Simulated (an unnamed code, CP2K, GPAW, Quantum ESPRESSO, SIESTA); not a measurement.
**Code comparison for MgCd2 (Cmcm, 6 atoms in the cell)**

Self-consistent single point.

```yaml
crystal:
  lattice:
    - [1.59375, -7.86880, 0.00000]
    - [1.59375, 7.86880, 0.00000]
    - [0.00000, 0.00000, 5.11835]
  atoms:
    - { symbol: Mg, position: [0.28026, 0.71974, 0.25000] }
    - { symbol: Mg, position: [0.71974, 0.28026, 0.75000] }
    - { symbol: Cd, position: [0.61587, 0.38413, 0.25000] }
    - { symbol: Cd, position: [0.38413, 0.61587, 0.75000] }
    - { symbol: Cd, position: [0.94609, 0.05391, 0.25000] }
    - { symbol: Cd, position: [0.05391, 0.94609, 0.75000] }
```

All programs got the same cell, k-point mesh and kind of occupations (in the unnamed code's words: kpoints.mp_grid.grid = 5 5 3; scf.occupations.method = fermi_dirac; scf.occupations.width = 0.0037 Ry); potentials, basis and cutoffs are each program's usual ones.

| code | model | pressure (GPa) | largest force (eV/Å) | k-points | cutoff |
|---|---|---|---|---|---|
| CP2K | PBEsol, GPW, DZVP-MOLOPT-SR-GTH basis, GTH-PBE potentials (GTH_POTENTIALS) | 0.26 | 1.429 | 38 | grid 1000 Ry |
| unnamed code | PBEsol, PAW files made with PBE | -1.16 | 0.057 | 18 | 30.9 Ry |
| Quantum ESPRESSO | PBEsol, GBRV 1.5 ultrasoft (PBESOL) pseudopotentials | -1.35 | 0.041 | 18 | 40 Ry |
| SIESTA | GGA PBEsol, numerical atomic orbitals DZP, PseudoDojo PBEsol standard norm-conserving potentials (rewritten from UPF to PSML) | -0.56 | 0.408 | 38 | grid 350 Ry |
| GPAW | PBEsol, GPAW PAW datasets PBEsol (made by gpaw-setup) | -1.46 | 0.064 | 18 | 850 eV |

Size of the force on each atom (eV/Å): Sizes of forces hide their directions.

```tsv
code	Mg1	Mg2	Cd3	Cd4	Cd5	Cd6
CP2K	1.429	1.429	0.099	0.099	0.050	0.050
unnamed code	0.028	0.028	0.057	0.057	0.040	0.040
Quantum ESPRESSO	0.025	0.025	0.041	0.041	0.033	0.033
SIESTA	0.060	0.060	0.408	0.408	0.188	0.188
GPAW	0.030	0.030	0.064	0.064	0.051	0.051
```

The spread over the programs that give each value: pressure within 1.72 GPa; largest force within 1.388 eV/Å.

The starting cell comes from a database of computed structures (which also holds hypothetical and non-ambient phases and stackings), without a prior relaxation at this level. On the unnamed code's run: Without a gap this mesh is coarse (it stands for a supercell whose shortest vector is 15 Å).

Problem. Why do the programs differ, and what cannot be compared?

Solution. Differences of this kind can come from the potentials, where these differ, and from what each basis and cutoff leave unconverged. The valence holds different numbers of electrons (CP2K 68, the unnamed code 100, Quantum ESPRESSO 68, SIESTA 100, GPAW 68). The zero of total energies and Fermi levels follows the potentials and each program's conventions, so they are not compared here. CP2K and SIESTA use small atom-centred bases, whose incompleteness enters pressures, forces and empty levels differently from a plane-wave cutoff. The unnamed code's pressure is given at a fixed set of plane waves, as the other plane-wave codes print theirs. The unnamed code's smearing width was typed in Ry to four decimals, so it matches the others to a few per cent. The programs reduce the same mesh by symmetry to different extents, which changes the work and not the result. In the pressure, CP2K (by 1.61) lies more than 1 GPa from the median of the plane-wave programs. In the force vectors, CP2K (by 1.402) and SIESTA (by 0.351) lie more than 0.08 eV/Å from the median of the plane-wave programs.

The shared mesh is coarse (it stands for a supercell whose shortest vector is 15 Å), so the values are not converged in it.

Left out of this page: ABINIT (stopped by limits of time or memory); Elk and FLEUR (not drawn, or without a comparable value).

Keys are those of the unnamed code.
